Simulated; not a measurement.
For GaS (R-3m, No. 166, 4 atoms in the cell; start mp-9889; a measured phase of this formula has another space group), LDA (PAW) gives:

lattice constant a: 3.546 Å
lattice parameter c: 22.732 Å

Problem. What does HSE06 (PAW) give for the same quantities?

Solution. 
- lattice constant a: 3.608 Å (increases by 1.7 %)
- lattice parameter c: 25.812 Å (increases by 14 %)

Changes are worked out from the printed values.

Unless a cell is named, each level is at its own relaxed cell (LDA 20.63, HSE06 24.24 Å³/atom).

Caveats: the relaxation could not lower the start's symmetry, so the cell can be a saddle point above a distorted one (HSE06). The program's density-functional and Hartree–Fock values are scalar-relativistic unless marked +SOC, with PAW data made under PBE.

A start named mp-… is a Materials Project structure, which need not be a measured phase.
